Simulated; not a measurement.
## wurtzite AlN (1 0 0) on rutile SnO2 (1 0 0) (film strained to the substrate, faces as cut)

A periodic stack without vacuum, wurtzite AlN (1 0 0) on rutile SnO2 (1 0 0) (film strained to the substrate, faces as cut): substrate slab Sn6O10, film Al10N10, surface cells [[0, -1], [1, -1]] and [[1, 0], [1, 1]], film strained by -3.8 and +3.5 %, faces Sn/Sn and AlN/AlN as cut (like faces can put a slab off its formula).

The start was prepared with a machine-learned potential, and the result is one local minimum, with the in-plane cell held and forces under 0.04 eV/Å; the film can end far from its bulk form.

Levels used, each named beside its values: PBE (plane waves to 420 eV, PAW); HSE06 (plane waves to 420 eV, PAW). Geometries and values that name no level are of the first. No spin–orbit coupling. Its k-point mesh 9×5×1, Fermi–Dirac width 0.05 eV. HSE06 ran on meshes of its own (4×4×6, 6×3×6); its edges and gaps are taken over the mesh and over extra points off it, mostly where PBE has its edges.

```
Item                                                                                                Value
--------------------------------------------------------------------------------  -----------------------
interface area                                                                                    15.6 Å²
period                                                                                            27.05 Å
gaps between the outermost planes at the two interfaces                                   0.96 and 0.96 Å
Al–Sn contacts across the interfaces within 1.22 times the sum of covalent radii           4, mean 2.73 Å
N–Sn contacts across the interfaces within 1.22 times the sum of covalent radii            4, mean 2.17 Å
Al–O contacts across the interfaces within 1.22 times the sum of covalent radii            2, mean 1.93 Å
valence offset, film less substrate (PBE)                                                        +0.50 eV
valence offset, film less substrate (HSE06 edges on the PBE line-up)                             +0.93 eV
conduction offset (HSE06 edges on the PBE line-up)                                               +3.65 eV
spin-polarised check at this geometry                                             falls back to no moment
```

```xyz
36
Lattice="3.2367 0.0034 0.1091 3.2372 4.8299 -0.0927 3.9461 1.1344 27.1707" Properties=species:S:1:pos:R:3 pbc="T T T"
Sn     6.9112     4.2946     3.0636
Sn     5.3789     1.5116     0.5417
O      2.0854     0.4807     2.1923
O      3.7315     2.9917     1.3226
Sn     6.7475     4.4943     7.8869
Sn     5.2110     1.9784     5.5192
O      3.6234     0.9808     4.5955
O      5.2626     3.3645     3.9355
O      1.9230     0.5832     6.9776
O      3.5620     2.9731     6.3319
Sn     6.5795     4.4445    12.8855
Sn     5.0474     2.1820    10.3420
O      3.4588     1.1779     9.4417
O      5.0981     3.5728     8.7816
O      4.9911     5.8495    11.8750
O      3.4000     3.2703    11.1088
Al     4.9286     1.6310    13.9101
Al     8.1034     4.1065    15.7846
N      4.9270     3.4467    13.8845
N      4.8666     1.1727    15.7913
Al     6.4557     1.7299    16.6943
Al     6.3944     4.2221    18.4220
N      6.4557     3.6266    16.6185
N      3.1573     1.2889    18.4389
Al     4.7462     1.8436    19.3489
Al     7.9218     4.3364    21.1780
N      7.9832     3.7435    19.3724
N      4.6846     1.4036    21.1977
Al     6.2736     1.9587    22.1048
Al     6.2123     4.4459    23.8327
N      6.2738     3.8550    22.0222
N      6.2119     1.5158    23.9518
Al     4.5645     2.0647    24.7426
Al     7.7394     4.5786    26.6155
N      7.8012     3.9647    24.7792
N      7.7407     6.3900    26.4895
```
